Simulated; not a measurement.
Base system: CsPbCl₃ in the cubic perovskite structure (space group Pm-3m, No. 221; a = 5.521 Å). Axes: x, y, z lie along the cube axes.

The values are results of LDA, no spin-orbit coupling, not measurements.

The change: every lattice vector is stretched by 2.40 %, atoms relaxed at fixed cell.

**Question.** Predict the stress tensor and what it implies for the stiffness.

**Answer.** Stress of the strained cell less that of the base (GPa, compression positive):
```
  -1.78    0.00    0.00
   0.00   -1.78    0.00
   0.00    0.00   -1.78
```

Then B = −ΔP/(ΔV/V₀) with ΔV/V₀ = 0.0737 gives secant stiffness values (nonlinear terms included at this strain): B ≈ 24 GPa.

As a check, the harmonic strain energy −½ V₀ Δσ:ε is 13 meV/atom; the computed energy rise is 15 meV/atom.

No phonon test of stability was made. Many cubic perovskites are stable only at high temperature; tilts and polar distortions were not tested. This is not the structure that CsPbCl3 has at room temperature and ambient pressure.
